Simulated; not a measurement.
# BaS, response to strain

Consider BaS in the rock salt structure (space group Fm-3m, No. 225; a = 6.4288 Å). Axes: x, y, z lie along the cube axes.

Strains are applied to the cell and any free atomic positions relax; under biaxial strain the out-of-plane vector relaxes too.

Method: PBE/PAW, spin-orbit coupling left out.

| biaxial strain, plane normal [111], relaxed out of plane (%) | out-of-plane strain (%) |
|---|---|
| 0 | 0.00 |
| 0.42 | -0.38 |
| 0.83 | -0.74 |
| 1.25 | ? |
| 1.67 | -1.49 |
| 2.08 | -1.86 |
| 2.5 | -2.24 |

**Question.** Fit ε⊥ = −νε + γε² (strains in %) to the rows shown and predict the withheld row.

**Answer.** Least squares on the printed values gives ν = 0.89 (the biaxial Poisson response) and γ = -0.002 (largest residual 0.01 %); this predicts -1.12 %, and the run gives -1.10 %, 0.02 higher.

Stability against distortions was not tested.
